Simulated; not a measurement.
# Point defect Ru vacancy + Sn on the Ru site (V_Ru+Sn_Ru) in hcp Ru

Calculation: PBE, PAW (plane waves to 420 eV). Details: 48-site cell; 4×4×4 shifted k-points; start: the Ru site; Ru 2.72 Å away; no spin–orbit coupling; finite-size errors of tenths of an eV; the relaxation kept the symmetry of the starting site; relaxed from one start, so a lower configuration may exist; flagged in the runs: a host that isn't quite at rest in this cell.

Neighbours after relaxation, in Å: of the emptied site: Sn 2.59, Ru 2.64, Ru 2.64, Ru 2.64, Ru 2.64, Ru 2.71, Ru 2.71, Ru 2.71 (the shell may go on); of the Sn atom: Ru 2.69, Ru 2.69, Ru 2.73, Ru 2.73, Ru 2.73, Ru 2.76, Ru 2.79, Ru 2.79 (the shell may go on).

Formation energies E_f are those of the neutral cell. Chemical conditions: host crystal and elements as references (Δμ(Ru) = 0.00 eV, Δμ(Sn) = 0.00 eV; Sn taken from its element, since no compound that bounds it was computed at this level; only phases computed here count, gases as isolated molecules at 0 K). Reference phases: Ru: hcp Ru, Sn: beta tin.

The name describes the start; the neighbours show where the atoms ended.

```tsv
charge	moment (μB)	largest move off a lattice site (Å)	E_f, host crystal and elements as references (eV)
0	not spin-polarised	0.13	2.90
```

Flagged in the runs: a host that isn't quite at rest in this cell.

All states together cost roughly 50 core-minutes.
